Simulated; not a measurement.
Starting geometry of a relaxation of a model of amorphous Si₃₀N₃₆C₃, as a machine-learned potential (CHGNet) left it. It is a model cell: composition and starting density were chosen by hand, and all elements were melted together.

```
CELL_PARAMETERS angstrom
      9.16785     0.00000     0.00000
      0.00000     9.16785     0.00000
      0.00000     0.00000     9.16785
ATOMIC_POSITIONS crystal
  Si 0.35030 0.28632 0.80956
  Si 0.60250 0.92174 0.56714
  Si 0.41550 0.94272 0.32861
  Si 0.34230 0.77743 0.57786
  Si 0.67023 0.59664 0.66349
  Si 0.62705 0.30879 0.01013
  Si 0.72333 0.59923 0.97387
  Si 0.69126 0.08946 0.26585
  Si 0.15297 0.21715 0.04138
  Si 0.97059 0.45885 0.87712
  Si 0.01747 0.81713 0.47829
  Si 0.10045 0.71388 0.77651
  Si 0.90635 0.17014 0.81081
  Si 0.00049 0.97342 0.21124
  Si 0.46291 0.07197 0.00761
  Si 0.58881 0.79702 0.10281
  Si 0.26808 0.79374 0.06561
  Si 0.11424 0.15823 0.36999
  Si 0.39354 0.28413 0.25825
  Si 0.66367 0.17820 0.73178
  Si 0.86487 0.92690 0.75376
  Si 0.76319 0.67098 0.37935
  Si 0.43864 0.62257 0.29310
  Si 0.98803 0.69115 0.13786
  Si 0.41359 0.62795 0.84681
  Si 0.67403 0.41329 0.28961
  Si 0.36256 0.13199 0.58826
  Si 0.23934 0.49345 0.05711
  Si 0.13771 0.39656 0.60119
  Si 0.85265 0.32133 0.48022
  N  0.94957 0.79679 0.86022
  N  0.26265 0.74831 0.88007
  N  0.15505 0.77118 0.60211
  N  0.36137 0.77055 0.39101
  N  0.94389 0.70196 0.32992
  N  0.32095 0.14268 0.38574
  N  0.41281 0.91726 0.13111
  N  0.06789 0.52244 0.72852
  N  0.04258 0.31351 0.45460
  N  0.71284 0.44731 0.10488
  N  0.76140 0.24650 0.33072
  N  0.46495 0.64315 0.66598
  N  0.04263 0.98594 0.39921
  N  0.73185 0.20120 0.90818
  N  0.10500 0.84099 0.13414
  N  0.33941 0.45630 0.89233
  N  0.81434 0.98136 0.17211
  N  0.49246 0.23609 0.68622
  N  0.76217 0.48957 0.44227
  N  0.81868 0.25270 0.64699
  N  0.02210 0.27787 0.91488
  N  0.05268 0.53891 0.03912
  N  0.53324 0.17964 0.15987
  N  0.30441 0.14517 0.94150
  N  0.58642 0.99440 0.38793
  N  0.25074 0.33945 0.15594
  N  0.68035 0.99082 0.71848
  N  0.87070 0.82920 0.58848
  N  0.77946 0.52078 0.81413
  N  0.61297 0.69227 0.26052
  N  0.32211 0.63200 0.14673
  N  0.22791 0.24370 0.66739
  N  0.48234 0.43291 0.32988
  N  0.07038 0.14111 0.18611
  N  0.41054 0.95077 0.61511
  N  0.55566 0.68276 0.95758
  C  0.75858 0.88055 0.06467
  C  0.85089 0.75713 0.00858
  C  0.72529 0.76046 0.55443
```

Computed with PBE, scalar-relativistic without spin-orbit coupling (plane waves to 420 eV, PAW). Sampling: the zone centre alone; Fermi-Dirac width 0.02 eV; no spin polarisation. The cell is held.

Cut-offs for bonds: Si-Si 2.60 Å, Si-N 2.24 Å, Si-C 2.19 Å, N-N 1.70 Å, N-C 1.76 Å, C-C 1.78 Å. Two cations that share two anions don't count as bonded, nor two that share one unless they lie closer than Si-Si 2.38 Å, Si-C 2.00 Å, C-C 1.63 Å.

What does the relaxation do?

The energy falls by 60 meV/atom in 32 steps, and the largest force component goes from 2.52 to 0.015 eV/Å. The run converged. Stress components of up to 5.4 GPa stay. Mean coordination at one set of cut-offs (metal atoms count anions alone where O, N, F or Cl are present): Si 3.87 to 4.00, N 3.08 to 3.08, C 3.67 to 3.67. A later run seeded with moments lost them.

Which 12 atoms move most, and how (Å, apart from the cell's own change and a common shift)?


```csv
atom,dx,dy,dz
N59,-0.99,-0.20,-0.31
Si5,-0.47,0.25,0.03
Si21,-0.27,-0.07,0.40
Si1,0.37,-0.01,0.23
Si29,-0.20,-0.22,0.31
Si7,0.08,-0.30,-0.25
Si10,-0.02,0.00,0.37
N65,-0.04,0.09,-0.35
N49,0.18,0.01,-0.30
N40,-0.27,-0.10,-0.16
N42,-0.30,0.11,0.02
N35,-0.08,0.30,0.04
```
